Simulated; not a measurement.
The reference is BaTiO$_{3}$ (space group R3m, No. 160; a = 5.635 Å, c = 6.926 Å (hexagonal axes)).

All numbers come from PBEsol/PAW, spin-orbit coupling left out, earlier PAW set.

One change was made to it. Results:

The band gap decreases by 0.02 eV (2.32 eV → 2.30 eV); the density goes up by 0.015 g/cm³ to 6.11 g/cm³; the width of the top valence band is still 0.98 eV.

### Question
Name the change that was made.
A. pressure 3 GPa
B. pressure 1.5 GPa
C. pressure −2 GPa
D. pressure 5 GPa
E. pressure 0.3 GPa

### Answer
E, pressure 0.3 GPa. For comparison, the band gap in the other runs: pressure −2 GPa gives 2.44 eV; pressure 1.5 GPa gives 2.24 eV; pressure 5 GPa gives 2.08 eV; pressure 3 GPa gives 2.17 eV.

Load acts through the strain it causes; cell and atoms are relaxed under it. No phonon test of stability was made. No other phases were tried under pressure. All final runs are without spin polarisation. This is not the structure that BaTiO3 has at room temperature and ambient pressure.
